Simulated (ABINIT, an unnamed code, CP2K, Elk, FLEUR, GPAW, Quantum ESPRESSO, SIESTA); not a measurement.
Code comparison for KF (Fm-3m, 2 atoms in the cell)

Self-consistent single point, at a second geometry (lattice scaled by 0.98). First geometry:

```
CELL_PARAMETERS angstrom
      0.00000     2.62442     2.62442
      2.62442     0.00000     2.62442
      2.62442     2.62442     0.00000
ATOMIC_POSITIONS crystal
  K  0.00000 0.00000 0.00000
  F  0.50000 0.50000 0.50000
```

Shared settings, as the unnamed code writes them: kpoints.mp_grid.grid = 6 6 6; scf.occupations.method = fixed. Potentials and cutoffs stand in the table.

```csv
code,model,ΔF from the first geometry (meV/atom),pressure (GPa),gap on the mesh (eV),cutoff
GPAW,"PBE, GPAW PAW datasets PBE (gpaw-data 1.0.1)",33.4,–,6.824,900 eV
Elk,"PBE, all-electron FP-LAPW, Elk's shipped species files, APW+lo basis with extra local orbitals",34.7,–,6.855,rgkmax 7.5
Quantum ESPRESSO,"PBE, SSSP 1.1.2 efficiency (PBE) pseudopotentials",33.3,6.50,6.819,50 Ry
unnamed code,"PBE, PAW files",33.3,6.49,6.827,default
ABINIT,"PBE, norm-conserving pseudopotentials (PseudoDojo nc-sr-05 PBE standard)",32.6,6.53,6.846,42 Ha
SIESTA,"GGA PBE, numerical atomic orbitals DZP, PseudoDojo PBE standard norm-conserving potentials (rewritten from UPF to PSML)",35.9,7.30,6.414,grid 300 Ry
CP2K,"PBE, GPW, DZVP-MOLOPT-SR-GTH basis, GTH-PBE potentials (GTH_POTENTIALS)",35.5,7.05,6.906,grid 550 Ry
FLEUR,"PBE, all-electron FLAPW (FLEUR), scalar-relativistic valence",33.2,–,6.959,Kmax 3.8 1/bohr
```

A dash marks a value that a program does not give, or that is left out as unsure.

Gaps are read on the mesh.

The spread over the programs that give each value: ΔF from the first geometry within 3.3 meV/atom; pressure within 0.81 GPa; gap on the mesh within 0.545 eV.

SIESTA and CP2K use small atom-centred bases, whose incompleteness enters pressures, forces and empty levels differently from a plane-wave cutoff. Elk and FLEUR treat all electrons, but the usual bases taken here (sphere radii, linearisation, local orbitals, empty states) were not tested for convergence, so the values are no reference for the others. The unnamed code's pressure is given at a fixed set of plane waves, as the other plane-wave codes print theirs; with its correction for the finite basis it is 6.67 GPa. The pressure of GPAW is left out: its cutoff lies under the one at which its stress was checked. In the gap, SIESTA (by 0.411) and FLEUR (by 0.134) lie more than 0.12 eV from the median of the plane-wave programs.

The starting cell comes from a database of computed structures (which also holds hypothetical and non-ambient phases and stackings), without a prior relaxation at this level. Its lattice was rescaled by a random factor within 2.5 % of one. For this run, on top of that: lattice scaled by 0.98.

Keys are those of the unnamed code.
